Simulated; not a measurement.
A periodic model of liquid or glassy (it is in mid-quench) silicon oxynitride (Si24O36N8): The frame is taken from the quench, at a set temperature of 1485 K (mean kinetic temperature of the ramp that ends there 1614 K), run with the CHGNet potential and a short-range wall. O and N atoms were pushed apart under 1.9 Å during the dynamics, to hinder bonds among them. The volume is set by the preparation, not predicted. It is a model cell: composition and starting density were chosen by hand, and all elements were melted together. The stretch lasted under a few ps.

```
CELL_PARAMETERS angstrom
      9.86066     0.00000     0.00000
      0.00000     9.86066     0.00000
      0.00000     0.00000     9.86066
ATOMIC_POSITIONS crystal
  Si 0.92660 0.40388 0.18370
  Si 0.90014 0.91465 0.98935
  Si 0.88219 0.85214 0.64583
  Si 0.34613 0.47595 0.06774
  Si 0.46775 0.22144 0.15880
  Si 0.72341 0.52577 0.82317
  Si 0.66396 0.96565 0.19583
  Si 0.31696 0.13910 0.44842
  Si 0.87328 0.13239 0.36648
  Si 0.66968 0.71697 0.46869
  Si 0.46944 0.97786 0.97281
  Si 0.10463 0.91845 0.40314
  Si 0.95545 0.68934 0.87721
  Si 0.50184 0.08716 0.70944
  Si 0.00419 0.21390 0.94177
  Si 0.63072 0.45703 0.10831
  Si 0.86191 0.55858 0.57593
  Si 0.80250 0.24829 0.69545
  Si 0.29689 0.16826 0.92701
  Si 0.15540 0.61569 0.26711
  Si 0.26563 0.58264 0.79074
  Si 0.60681 0.96293 0.47048
  Si 0.49666 0.75947 0.70981
  Si 0.18840 0.45433 0.52004
  O  0.01205 0.88184 0.53908
  O  0.88287 0.22753 0.83250
  O  0.59826 0.64442 0.80900
  O  0.88016 0.69289 0.66840
  O  0.24877 0.99685 0.44129
  O  0.31188 0.01136 0.97801
  O  0.60702 0.30475 0.20558
  O  0.23514 0.53798 0.38719
  O  0.87612 0.19744 0.54749
  O  0.14745 0.22219 0.88072
  O  0.88698 0.55124 0.91265
  O  0.27295 0.49278 0.65421
  O  0.98339 0.05311 0.00281
  O  0.39041 0.18162 0.30059
  O  0.35373 0.49838 0.91229
  O  0.53577 0.70267 0.56195
  O  0.13523 0.76708 0.32840
  O  0.00154 0.34744 0.04614
  O  0.65928 0.16935 0.71829
  O  0.52282 0.87950 0.11659
  O  0.78889 0.90464 0.09551
  O  0.60591 0.82561 0.36564
  O  0.22254 0.24848 0.51405
  O  0.12112 0.63058 0.86604
  O  0.90422 0.25286 0.25382
  O  0.65256 0.44400 0.94641
  O  0.38410 0.19082 0.78682
  O  0.01021 0.52161 0.26179
  O  0.99526 0.78743 0.01493
  O  0.03342 0.49155 0.54592
  O  0.79054 0.49166 0.17853
  O  0.48116 0.51301 0.16087
  O  0.23799 0.57681 0.13042
  O  0.34711 0.72121 0.73140
  O  0.01056 0.03947 0.35538
  O  0.55808 0.10651 0.04337
  N  0.47071 0.07473 0.54484
  N  0.90968 0.86010 0.81364
  N  0.75049 0.44471 0.68392
  N  0.72708 0.88485 0.55854
  N  0.73218 0.05704 0.31691
  N  0.76407 0.58073 0.45064
  N  0.50675 0.93213 0.79758
  N  0.34712 0.29154 0.06982
```

Level of theory: PBE, scalar-relativistic without spin-orbit coupling (plane waves to 420 eV, PAW). Sampling: the zone centre alone; Fermi-Dirac width 0.1 eV; no spin polarisation.

Problem. What static pressure (without the ions' kinetic part) does the frame have on this sampling and cutoff?

Solution. -1.74 GPa

Problem. Give the DFT forces beside those of the CHGNet potential, and the mean absolute difference of the components.

Solution. 
| atom | Fx | Fy | Fz | Fx CHGNet | Fy CHGNet | Fz CHGNet |
|---|---|---|---|---|---|---|
| Si1 | 0.23 | -0.53 | 0.34 | 0.28 | -0.75 | 0.58 |
| Si2 | 3.95 | 0.31 | -4.60 | 3.50 | 0.27 | -3.38 |
| Si3 | -0.09 | 3.15 | -1.63 | 0.12 | 3.11 | -1.85 |
| Si4 | 0.83 | -2.05 | 1.50 | 1.14 | -1.76 | 1.86 |
| Si5 | 2.95 | 0.12 | 1.92 | 3.07 | -0.44 | 1.89 |
| Si6 | -0.89 | 2.07 | 2.88 | -0.73 | 2.06 | 2.92 |
| Si7 | -0.50 | -3.17 | -4.01 | -1.36 | -2.95 | -4.04 |
| Si8 | 3.78 | 0.70 | -0.90 | 3.28 | 0.78 | -0.92 |
| Si9 | 2.07 | 3.13 | 1.76 | 2.14 | 2.88 | 1.66 |
| Si10 | 2.25 | -1.14 | 1.77 | 1.22 | -0.48 | 1.06 |
| Si11 | 3.70 | -3.61 | 1.20 | 3.42 | -2.81 | 1.25 |
| Si12 | 0.01 | -1.63 | 2.19 | 0.36 | -1.47 | 1.96 |
| Si13 | 4.83 | 3.79 | 0.46 | 4.67 | 2.97 | 0.71 |
| Si14 | 1.91 | 2.03 | 2.14 | 1.65 | 1.86 | 1.67 |
| Si15 | -3.36 | -0.79 | 2.84 | -3.23 | -0.60 | 2.77 |
| Si16 | 2.53 | -2.78 | 3.30 | 2.27 | -2.28 | 3.30 |
| Si17 | 1.61 | -4.57 | 0.66 | 1.86 | -4.63 | 0.39 |
| Si18 | -2.09 | 2.03 | -3.09 | -1.65 | 1.36 | -3.33 |
| Si19 | -0.69 | 4.06 | 0.19 | -0.32 | 3.27 | 0.30 |
| Si20 | -2.43 | -1.91 | 0.06 | -2.45 | -1.94 | 0.30 |
| Si21 | -0.62 | 1.33 | 1.73 | -0.57 | 1.53 | 1.84 |
| Si22 | 1.00 | 2.94 | -0.29 | 0.34 | 2.82 | -1.04 |
| Si23 | 4.44 | -0.69 | 3.42 | 4.10 | -0.73 | 3.15 |
| Si24 | -0.22 | -1.96 | 0.27 | -0.10 | -2.11 | -0.09 |
| O25 | -0.16 | -0.74 | 1.17 | -0.33 | -0.77 | 1.54 |
| O26 | 0.99 | 0.01 | 0.32 | 0.88 | 0.25 | 0.30 |
| O27 | 0.50 | 1.67 | -0.78 | 0.56 | 1.81 | -0.85 |
| O28 | 0.84 | -4.28 | -0.08 | 0.76 | -3.55 | 0.31 |
| O29 | -2.19 | -3.52 | -0.98 | -2.18 | -3.53 | -0.85 |
| O30 | -1.61 | 0.67 | 0.51 | -1.58 | 0.53 | 0.41 |
| O31 | -0.71 | 0.67 | -2.24 | -0.70 | 0.69 | -2.38 |
| O32 | 1.59 | -1.23 | 1.27 | 1.68 | -1.27 | 1.34 |
| O33 | -0.83 | -0.56 | -1.18 | -0.92 | -0.16 | -0.64 |
| O34 | 3.31 | -0.65 | -1.24 | 3.40 | -0.55 | -1.19 |
| O35 | -4.37 | -0.55 | -1.61 | -4.47 | -0.51 | -1.86 |
| O36 | -0.04 | -0.93 | -0.13 | -0.08 | -0.90 | -0.05 |
| O37 | 0.55 | 3.39 | 0.09 | 0.42 | 3.06 | -0.22 |
| O38 | -0.07 | -1.23 | 0.84 | -0.08 | -1.13 | 0.84 |
| O39 | -0.82 | 1.80 | -4.14 | -0.81 | 1.72 | -4.09 |
| O40 | -1.58 | 0.13 | 0.24 | -1.27 | 0.17 | 0.22 |
| O41 | -0.27 | 2.08 | -0.37 | -0.33 | 2.17 | -0.51 |
| O42 | -0.18 | -0.99 | -0.67 | -0.21 | -1.04 | -0.57 |
| O43 | -1.85 | -1.06 | 0.10 | -1.76 | -0.80 | 0.14 |
| O44 | 0.66 | 1.44 | -0.44 | 0.74 | 1.45 | -0.48 |
| O45 | -5.06 | 0.83 | 3.57 | -4.58 | 0.72 | 2.88 |
| O46 | -2.26 | 2.37 | -4.40 | -2.07 | 1.94 | -3.79 |
| O47 | -0.87 | 4.26 | 0.25 | -0.72 | 4.10 | 0.30 |
| O48 | 1.04 | -0.33 | -2.44 | 1.24 | -0.41 | -2.64 |
| O49 | -0.17 | 0.06 | 1.75 | -0.17 | 0.03 | 1.63 |
| O50 | -0.84 | -1.10 | 1.45 | -0.76 | -1.21 | 1.37 |
| O51 | 1.57 | -1.47 | -0.23 | 1.36 | -1.26 | -0.04 |
| O52 | 2.47 | 1.04 | -0.15 | 2.72 | 1.15 | -0.35 |
| O53 | 0.66 | -2.66 | 1.84 | 0.77 | -2.38 | 1.84 |
| O54 | -3.16 | 0.36 | 0.90 | -3.54 | 0.58 | 1.07 |
| O55 | -4.46 | 0.19 | -2.01 | -4.38 | 0.07 | -2.09 |
| O56 | 0.99 | 1.18 | -1.30 | 0.73 | 1.16 | -1.56 |
| O57 | -1.32 | 1.20 | 0.64 | -1.32 | 1.00 | 0.54 |
| O58 | -3.54 | -1.23 | 1.64 | -3.54 | -1.12 | 1.67 |
| O59 | -1.15 | 1.02 | -1.86 | -1.16 | 0.98 | -1.84 |
| O60 | -0.79 | 1.14 | 1.02 | -0.74 | 1.13 | 1.20 |
| N61 | 0.98 | -1.57 | -3.17 | 1.09 | -1.39 | -2.68 |
| N62 | -1.26 | 1.25 | 1.89 | -1.63 | 1.07 | 0.32 |
| N63 | 3.61 | -3.18 | -2.58 | 3.43 | -2.88 | -2.49 |
| N64 | 1.91 | -1.07 | 1.87 | 2.59 | -1.46 | 2.46 |
| N65 | -3.86 | -1.37 | 1.80 | -3.30 | -0.99 | 2.28 |
| N66 | -1.68 | 2.29 | -2.71 | -0.77 | 1.84 | -1.62 |
| N67 | 0.09 | -0.12 | 0.58 | 0.09 | -0.44 | 0.30 |
| N68 | -1.86 | -0.02 | -3.09 | -2.07 | 0.14 | -3.15 |
(forces in eV/Å)
Mean absolute difference 0.226 eV/Å against an r.m.s. DFT component of 2.04 eV/Å.
